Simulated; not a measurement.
Response to strain in Cs2AgBiBr6

The reference is Cs$_{2}$AgBiBr$_{6}$ (space group Fm-3m, No. 225; a = 11.477 Å). Axes: x, y, z lie along the cube axes.

Strains are applied to the cell and any free atomic positions relax; under biaxial strain the out-of-plane vector relaxes too.

Computed with PBE (PAW; 420 eV plane waves; scalar-relativistic without spin-orbit coupling).

Notes on the quantities. pressure: mean of the normal stresses, compression positive.

```csv
change,band gap,pressure,shortest interatomic distance,smallest direct gap
base,1.32 eV,0.00 GPa,2.854 Å,2.30 eV
"biaxial strain −4.07 %, plane normal [001], relaxed out of plane",1.04 eV,1.37 GPa,2.681 Å,2.23 eV
"biaxial strain −0.96 %, plane normal [110], relaxed out of plane",1.25 eV,0.19 GPa,2.808 Å,2.30 eV
isotropic strain −3.34 %,1.15 eV,2.81 GPa,2.728 Å,2.33 eV
uniaxial strain ε_yy = −0.57 %,1.29 eV,0.12 GPa,2.827 Å,2.31 eV
uniaxial strain ε_zz = −3.52 %,1.13 eV,0.90 GPa,2.698 Å,2.36 eV
uniaxial strain ε_zz = +0.39 %,1.32 eV,-0.08 GPa,2.852 Å,2.30 eV
```

With Bi present, leaving out spin-orbit coupling can change the band edges. Gaps are Kohn–Sham eigenvalue differences; semilocal functionals usually give less than the measured gap. Whether these cells are dynamically stable was not tested.
